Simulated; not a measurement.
**A computed series for CsPbBr3: response to strain**

The reference is CsPbBr$_{3}$ in the cubic perovskite structure (space group Pm-3m, No. 221; a = 5.770 Å). Axes: x, y, z lie along the cube axes.

Strains are applied to the cell and any free atomic positions relax.

The values are results of LDA/PAW, no spin-orbit coupling, not measurements.

Notes on the quantities. energy relative to the base: free energy F.

```csv
uniaxial strain ε_zz (%),energy relative to the base (meV/atom)
-3,7.6
-2.4,4.7
-1.8,2.6
-1.2,?
-0.6,0.3
0,0.0
```

Problem. Fit ΔE = Aε² + Bε³ (ε in %) to the rows shown and predict the withheld row.

Solution. Least squares on the printed values gives A = 0.729 and B = -0.038 meV/atom (largest residual 0.0 meV/atom); this predicts 1.1 meV/atom, and the run gives 1.1 meV/atom, in agreement.

Stability against distortions was not tested. Many cubic perovskites are stable only at high temperature; tilts and polar distortions were not tested. This is not the structure that CsPbBr3 has at room temperature and ambient pressure.
